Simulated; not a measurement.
The reference is SnO2 (space group P4_2/nmc, No. 137; a = 3.558 Å, c = 5.403 Å; a hypothetical phase, not in the database extracts checked).

Modification: a hydrostatic pressure of 0.7 GPa.

Levels (PAW): PBEsol (420 eV, no SOC); PBEsol+SOC (420 eV, noncollinear with spin-orbit coupling).

The geometry is relaxed with PBEsol.

* **PBEsol lowest conduction level above the VBM at special points**: Γ 0.96 eV; Z 3.52 eV; X 4.56 eV; R 4.85 eV
* **PBEsol pressure**: 0.70 GPa
* **PBEsol gap character**: indirect, M → Γ
* **PBEsol smallest direct gap**: 1.07 eV

Question: How does going to PBEsol+SOC change the lowest conduction level above the VBM at special points, pressure, gap character and smallest direct gap?

Answer: The lowest conduction level above the VBM at special points becomes Γ 0.96 eV; Z 3.53 eV; X 4.56 eV; R 4.86 eV (PBEsol: Γ 0.96 eV; Z 3.52 eV; X 4.56 eV; R 4.85 eV); the pressure falls by 0.06 GPa (0.70 GPa → 0.64 GPa); the gap character stays indirect, M → Γ; the smallest direct gap stays 1.07 eV.

Single points use the geometry relaxed with PBEsol. Differences between runs with and without spin-orbit coupling are approximate. Load acts through the strain it causes; cell and atoms are relaxed under it. Whether these cells are dynamically stable was not tested. No dispersion term is included in the PBEsol runs.
